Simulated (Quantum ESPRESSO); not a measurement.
A working Quantum ESPRESSO input for MgTi (P-6m2, 8 atoms in the cell) (DFT, LDA (PW92), plane waves, PseudoDojo standard norm-conserving (LDA) pseudopotentials):

```fortran
&CONTROL
   calculation = 'scf'
   outdir = './work'
   pseudo_dir = './'
   verbosity = 'high'
   tprnfor = .true.
   tstress = .true.
/
&SYSTEM
   ibrav = 4
   celldm(1) = 11.8512843482
   celldm(3) = 0.787976317614
   nat = 8
   ntyp = 2
   ecutwfc = 85
   occupations = 'smearing'
   smearing = 'marzari-vanderbilt'
   degauss = 0.019992
/
&ELECTRONS
   conv_thr = 1.0d-9
   mixing_beta = 0.4
/
ATOMIC_SPECIES
Mg    24.3050  Mg.upf
Ti    47.8670  Ti.upf
ATOMIC_POSITIONS {crystal}
Mg    0.0124200000    0.5062100000    0.0000000000
Mg    0.4937900000    0.9875800000    0.0000000000
Mg    0.4937900000    0.5062100000    0.0000000000
Mg    0.6666666667    0.3333333333    0.5000000000
Ti    0.0000000000    0.0000000000    0.0000000000
Ti    0.7026200000    0.8513100000    0.5000000000
Ti    0.1486900000    0.2973800000    0.5000000000
Ti    0.1486900000    0.8513100000    0.5000000000
K_POINTS {automatic}
4 4 4  1 1 1
```

The run converged in 19 iterations: free energy E − TS -12909.5559 eV; Fermi level (on the code's own zero) 7.95 eV; pressure -8.44 GPa; largest force (vector length) 0.679 eV/Å. Each of these slips is then made, one at a time:

(1) The line moves from `&ELECTRONS` to `&SYSTEM`:
```diff
+   mixing_beta = 0.4
-   mixing_beta = 0.4
```

(2)
```diff
-K_POINTS {automatic}
-4 4 4  1 1 1
+K_POINTS {gamma}
```

**Question.** Predict the outcome of each change.

**Answer.** 
(1) A keyword in the wrong namelist. The program stopped before any SCF iteration.
```
Error in routine  read_namelists (1):
bad line in namelist &system: "   mixing_beta = 0.4" (error could be in the previous line)
```

(2) A single k-point for a small metallic cell. The run converged in 30 iterations without an error; against the sound input the free energy rises by 86.7 meV/atom, the pressure goes from -8.44 to -9.34 GPa and the largest force goes from 0.679 to 0.602 eV/Å.

The starting cell comes from a database of computed structures (which also holds hypothetical and non-ambient phases and stackings), without a prior relaxation at this level. Its lattice was rescaled by a random factor within 2.5 % of one. Spin polarisation is off. In the base run, with a pressure of about -8 GPa the cell is away from its equilibrium volume at this level.

Left out of this page: 5 runs of the series outside the window shown, repeating another row's setting, or not comparable.
